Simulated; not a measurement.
Ge (diamond structure), cut as sphere centred on an atom, 29 atoms under the ending, 1.10 nm across, dimers on {100} faces, Cl-ended

Level of theory: PBE (plane waves to 420 eV, PAW).

k-points: zone centre alone; occupations: Fermi-Dirac, 0.020 eV; spin polarisation not allowed. No spin-orbit coupling.

 The relaxation kept the symmetry of its start, so a lower minimum of less symmetry isn't excluded.

Levels round the gap, from the highest filled one. The participation number counts the atoms that a level spreads over, the last column its weight on the outer atoms and the ending.

| level | E (eV) | participation number | weight |
|---|---|---|---|
| filled, level 280 | ___ | 49 | 0.87 |
| filled, level 281 | -0.70 | 49 | 0.87 |
| filled, level 282 | -0.52 | 45 | 0.99 |
| filled, level 283 | -0.33 | 40 | 0.94 |
| filled, level 284 | -0.33 | 40 | 0.94 |
| filled, level 285 | 0.00 | 35 | 0.79 |
| filled, level 286 | 0.00 | 35 | 0.79 |
| filled, level 287 | 0.00 | 35 | 0.79 |
| empty, level 288 | ___ | 38 | 0.97 |
| empty, level 289 | 1.24 | 38 | 0.97 |
| empty, level 290 | 1.24 | 38 | 0.97 |
| empty, level 291 | 1.54 | 32 | 0.74 |
| empty, level 292 | 2.19 | 40 | 0.83 |
| empty, level 293 | 2.19 | 40 | 0.83 |
| empty, level 294 | 2.19 | 40 | 0.83 |
| empty, level 295 | ___ | 40 | 0.85 |

Some entries are withheld; supply them.


- empty, level 288, E (eV): 1.24
- empty, level 295, E (eV): 2.26
- filled, level 280, E (eV): -0.70
